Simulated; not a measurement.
Surface energy of the (301) surface of beta tin in its 1x1 cell, outermost plane spacing 0.42 Å in the ideal cut, worked from total energies, which count from the potentials' own zero.

Method: PBE (plane waves to 420 eV, PAW).

Slab: 14 atoms, 10.5 Å thick at the start; k 7x7x1, smearing 0.1 eV, dipole-corrected; all atoms relaxed; held to the start's symmetry, so lower structures may exist; no spin, no spin-orbit, no U.

| quantity | value |
|---|---|
| slab, Sn14 | -84336.8276 eV |
| bulk cell, Sn2, on the slab's in-plane mesh | -12048.3471 eV |
| area of one face | 33.691 Å² |

Problem. What surface energy follows, as the mean over the slab's two faces?

Solution. the slab holds N = 7 bulk cells, so E(slab) − N·E(bulk) = 1.602 eV. Divided by 2A = 67.38 Å² this is 23.8 meV/Å², and with 1 eV/Å² = 16.02 J/m², γ = 0.38 J/m².
